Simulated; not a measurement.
Start of a relaxation of (Ge)4/(AlAs)14 zinc blende (110) superlattice on Ge (the substrate's cell is 0.3 % off cubic on its mesh, so the two in-plane strains differ):

```yaml
crystal:
  lattice:
    - [4.07765, 0.00000, 0.00000]
    - [0.00000, 5.75065, 0.00000]
    - [0.00000, 0.00000, 36.44609]
  atoms:
    - { symbol: Ge, position: [0.00000, 0.00000, 0.00000] }
    - { symbol: Ge, position: [0.50000, 0.25000, 0.00000] }
    - { symbol: Ge, position: [0.50000, 0.50000, 0.05594] }
    - { symbol: Ge, position: [0.00000, 0.75000, 0.05594] }
    - { symbol: Ge, position: [0.00000, 0.00000, 0.11188] }
    - { symbol: Ge, position: [0.50000, 0.25000, 0.11188] }
    - { symbol: Ge, position: [0.50000, 0.50000, 0.16782] }
    - { symbol: Ge, position: [0.00000, 0.75000, 0.16782] }
    - { symbol: Al, position: [0.00000, 0.00000, 0.22352] }
    - { symbol: As, position: [0.50000, 0.25000, 0.22352] }
    - { symbol: Al, position: [0.50000, 0.50000, 0.27896] }
    - { symbol: As, position: [0.00000, 0.75000, 0.27896] }
    - { symbol: Al, position: [0.00000, 0.00000, 0.33441] }
    - { symbol: As, position: [0.50000, 0.25000, 0.33441] }
    - { symbol: Al, position: [0.50000, 0.50000, 0.38985] }
    - { symbol: As, position: [0.00000, 0.75000, 0.38985] }
    - { symbol: Al, position: [0.00000, 0.00000, 0.44530] }
    - { symbol: As, position: [0.50000, 0.25000, 0.44530] }
    - { symbol: Al, position: [0.50000, 0.50000, 0.50074] }
    - { symbol: As, position: [0.00000, 0.75000, 0.50074] }
    - { symbol: Al, position: [0.00000, 0.00000, 0.55619] }
    - { symbol: As, position: [0.50000, 0.25000, 0.55619] }
    - { symbol: Al, position: [0.50000, 0.50000, 0.61163] }
    - { symbol: As, position: [0.00000, 0.75000, 0.61163] }
    - { symbol: Al, position: [0.00000, 0.00000, 0.66708] }
    - { symbol: As, position: [0.50000, 0.25000, 0.66708] }
    - { symbol: Al, position: [0.50000, 0.50000, 0.72252] }
    - { symbol: As, position: [0.00000, 0.75000, 0.72252] }
    - { symbol: Al, position: [0.00000, 0.00000, 0.77797] }
    - { symbol: As, position: [0.50000, 0.25000, 0.77797] }
    - { symbol: Al, position: [0.50000, 0.50000, 0.83342] }
    - { symbol: As, position: [0.00000, 0.75000, 0.83342] }
    - { symbol: Al, position: [0.00000, 0.00000, 0.88886] }
    - { symbol: As, position: [0.50000, 0.25000, 0.88886] }
    - { symbol: Al, position: [0.50000, 0.50000, 0.94431] }
    - { symbol: As, position: [0.00000, 0.75000, 0.94431] }
```

All values below come from PBE (plane waves to 420 eV, PAW). Spin–orbit coupling is left out. Its k-point mesh 8×6×1, Fermi–Dirac width 0.01 eV.

Held fixed: cell quantities a, b, angles; free forces relaxed under 0.02 eV/Å.

What does it relax into, and how much energy is released?

The energy falls by 0.058 eV, and the end has space group Pmn2_1, which the start had and the run cannot lower.

```yaml
crystal:
  lattice:
    - [4.07765, 0.00000, 0.00000]
    - [0.00000, 5.75065, 0.00000]
    - [0.00000, 0.00000, 36.46661]
  atoms:
    - { symbol: Ge, position: [0.00000, 0.99048, 0.00133] }
    - { symbol: Ge, position: [0.50000, 0.23976, 0.99930] }
    - { symbol: Ge, position: [0.50000, 0.47655, 0.05637] }
    - { symbol: Ge, position: [0.00000, 0.72643, 0.05562] }
    - { symbol: Ge, position: [0.00000, 0.97655, 0.11145] }
    - { symbol: Ge, position: [0.50000, 0.22643, 0.11220] }
    - { symbol: Ge, position: [0.50000, 0.49048, 0.16649] }
    - { symbol: Ge, position: [0.00000, 0.73976, 0.16852] }
    - { symbol: Al, position: [0.00000, 0.00082, 0.22338] }
    - { symbol: As, position: [0.50000, 0.25143, 0.22405] }
    - { symbol: Al, position: [0.50000, 0.50819, 0.27917] }
    - { symbol: As, position: [0.00000, 0.75603, 0.27957] }
    - { symbol: Al, position: [0.00000, 0.00618, 0.33487] }
    - { symbol: As, position: [0.50000, 0.25487, 0.33448] }
    - { symbol: Al, position: [0.50000, 0.50582, 0.38998] }
    - { symbol: As, position: [0.00000, 0.75456, 0.39018] }
    - { symbol: Al, position: [0.00000, 0.00554, 0.44552] }
    - { symbol: As, position: [0.50000, 0.25438, 0.44538] }
    - { symbol: Al, position: [0.50000, 0.50538, 0.50080] }
    - { symbol: As, position: [0.00000, 0.75417, 0.50088] }
    - { symbol: Al, position: [0.00000, 0.00529, 0.55625] }
    - { symbol: As, position: [0.50000, 0.25411, 0.55619] }
    - { symbol: Al, position: [0.50000, 0.50529, 0.61158] }
    - { symbol: As, position: [0.00000, 0.75411, 0.61163] }
    - { symbol: Al, position: [0.00000, 0.00538, 0.66702] }
    - { symbol: As, position: [0.50000, 0.25417, 0.66695] }
    - { symbol: Al, position: [0.50000, 0.50554, 0.72230] }
    - { symbol: As, position: [0.00000, 0.75438, 0.72244] }
    - { symbol: Al, position: [0.00000, 0.00582, 0.77784] }
    - { symbol: As, position: [0.50000, 0.25456, 0.77765] }
    - { symbol: Al, position: [0.50000, 0.50618, 0.83295] }
    - { symbol: As, position: [0.00000, 0.75487, 0.83335] }
    - { symbol: Al, position: [0.00000, 0.00819, 0.88865] }
    - { symbol: As, position: [0.50000, 0.25603, 0.88826] }
    - { symbol: Al, position: [0.50000, 0.50082, 0.94444] }
    - { symbol: As, position: [0.00000, 0.75143, 0.94378] }
```
